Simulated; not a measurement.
Band structure of MoS2 (P1, 6 atoms in the cell).

```
MoS2
1.0
    1.58000    -2.73664     0.00000
    1.58000     2.73664     0.00000
    0.00000     0.00000    12.30000
Mo S
2 4
Direct
  0.34278   0.69003   0.25370
  0.68232   0.34802   0.75017
  0.32003   0.66854   0.87488
  0.66878   0.31721   0.37656
  0.66217   0.33168   0.12156
  0.32392   0.64451   0.62313
```

Computed with PBE, PAW files (plane waves).

Settings: basis.ecutwfc = 420 eV; kpoints.mp_grid.grid = 5 5 1; hamiltonian.xc = pbe; hamiltonian.pseudopotentials = {kind: paw} (an earlier, softer set of the program's PAW files); scf.occupations.method = fermi_dirac; scf.occupations.width = 0.01 eV; kpoints.band_path.npoints = 8.

The starting cell has typed, rounded lattice constants, without a prior relaxation at this level. Its atoms were displaced at random from the sites of space group no. 194.

Problem. Predict the gap along the standard path and the places of the band edges.

Solution. The gap along the path is 0.88 eV, from Γ to a point between K and Γ; the smallest direct gap on it is 1.62 eV.

Levels in eV from the top of the valence band on the path, bands 23 to 30:
| point | 23 | 24 | 25 | 26 | 27 | 28 | 29 | 30 |
|---|---|---|---|---|---|---|---|---|
| Γ | -1.73 | -1.38 | -1.01 | 0.00 | 1.62 | 1.65 | 2.01 | 2.18 |
| M | -1.85 | -1.70 | -1.46 | -1.07 | 1.51 | 1.63 | 1.99 | 2.24 |
| K | -2.75 | -2.73 | -0.80 | -0.64 | 0.99 | 1.05 | 1.82 | 2.76 |
| A | -1.87 | -1.72 | -0.36 | -0.19 | 1.62 | 1.64 | 2.03 | 2.19 |
| L | -1.81 | -1.74 | -1.42 | -1.08 | 1.51 | 1.62 | 2.12 | 2.13 |
| H | -2.93 | -2.91 | -0.74 | -0.71 | 1.00 | 1.06 | 2.25 | 2.31 |

Keys are those of the program.
